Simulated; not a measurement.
MoTe2, a slab of four layers with vacuum along c, not the bulk crystal (P-3m1, No. 164, 12 atoms in the cell; start mp-1030319; a measured phase of this formula has another space group): properties by level of theory

| level (code) | equilibrium lattice constant a (Å) | cohesive energy (eV/atom) | band gap (eV) |
|---|---|---|---|
| LDA | 3.471 | 5.17 | 0.73 |
| PBEsol | 3.493 | 4.53 | [?] |
| r²SCAN | [?] | [?] | 1.07 |

Problem. Some entries are withheld; supply them.

Solution. 
- PBEsol, band gap (eV): 0.80
- r²SCAN, equilibrium lattice constant a (Å): 3.563
- r²SCAN, cohesive energy (eV/atom): 3.69

Computed values are for a static lattice. Spin–orbit coupling is included only where a level's name says +SOC; with heavier elements it mostly lowers gaps and can invert bands.  Each level is taken at its own relaxed cell. Cutoffs differ between the levels. The program's density-functional and Hartree–Fock values are scalar-relativistic unless marked +SOC, with PAW data made under PBE.

Caveats: the relaxation could not lower the start's symmetry, so the cell can be a saddle point above a distorted one (LDA, PBEsol, r²SCAN). The program's density-functional and Hartree–Fock values are scalar-relativistic unless marked +SOC, with PAW data made under PBE.

Free atoms are spin-polarised, in the lowest state found; at levels without +SOC their spin–orbit coupling is left out.

The computed numbers hold no vibrational or temperature effects.

A start named mp-… is a Materials Project structure, which need not be a measured phase.
